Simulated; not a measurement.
Starting structure for the (111) surface of silicon, 2x2 Si vacancy (bottom of the slab: 4 F on 4 bottom sites).

```xyz
35
Lattice="7.7357 0.0000 0.0000 -3.8679 6.6994 0.0000 0.0000 0.0000 28.0000" Properties=species:S:1:pos:R:3 pbc="T T T"
Si     0.0000     0.0000     9.7081
Si     3.8679     0.0000     9.7081
Si    -1.9339     3.3497     9.7081
Si     1.9339     3.3497     9.7081
Si     0.0000     2.2331    10.4976
Si     3.8679     2.2331    10.4976
Si    -1.9339     5.5828    10.4976
Si     1.9339     5.5828    10.4976
Si     0.0000     2.2331    12.8662
Si     3.8679     2.2331    12.8662
Si    -1.9339     5.5828    12.8662
Si     1.9339     5.5828    12.8662
Si     1.9339     1.1166    13.6557
Si     5.8018     1.1166    13.6557
Si     0.0000     4.4662    13.6557
Si     3.8679     4.4662    13.6557
Si     1.9339     1.1166    16.0243
Si     5.8018     1.1166    16.0243
Si     0.0000     4.4662    16.0243
Si     3.8679     4.4662    16.0243
Si     0.0000     0.0000    16.8138
Si     3.8679     0.0000    16.8138
Si    -1.9339     3.3497    16.8138
Si     1.9339     3.3497    16.8138
Si     0.0000     0.0000    19.1824
Si     3.8679     0.0000    19.1824
Si    -1.9339     3.3497    19.1824
Si     1.9339     3.3497    19.1824
Si     3.8679     2.2331    19.9719
Si    -1.9339     5.5828    19.9719
Si     1.9339     5.5828    19.9719
F      0.0000     0.0000     8.0281
F      3.8679     0.0000     8.0281
F     -1.9339     3.3497     8.0281
F      1.9339     3.3497     8.0281
```

All values below come from PBE (plane waves to 420 eV, PAW).

Set-up: 35 atoms, 11.9 Å thick at the start with the F caps (thin: gaps and levels are the slab's own); mesh 4x4x1; 0.025 eV smearing; dipole correction on; 8 atoms held, the rest relaxed; start symmetry kept, larger cells not searched; no spin (in PBE a spin-polarised start ends no clearly lower), no spin-orbit, no U. Held atoms (counted from 1): 1, 2, 3, 4, 5, 6, 7, 8.

### Question
Which atoms move most when this structure relaxes, how far, and what energy is gained?

### Answer
the energy falls by 1.11 eV. It is one candidate, not shown to be the stable structure of the face. Moves over a fifth of the largest (Å, atoms counted from 1):

```csv
atom,Δx,Δy,Δz
Si29,0.00,0.13,-0.77
Si30,-0.11,-0.07,-0.77
Si31,0.11,-0.07,-0.77
Si25,0.00,0.35,0.10
Si27,0.30,-0.17,0.10
Si28,-0.30,-0.17,0.10
```

Path of the relaxation:

| step | E − E_final (eV) | largest force component (eV/Å) |
|---|---|---|
| 1 | 1.113 | 1.594 |
| 3 | 0.757 | 0.112 |
| 4 | 0.738 | 0.136 |
| 6 | 0.432 | 0.387 |
| 8 | 0.062 | 0.289 |
| 10 | 0.001 | 0.048 |
| 11 | 0.001 | 0.047 |
| 13 | 0.000 | 0.016 |
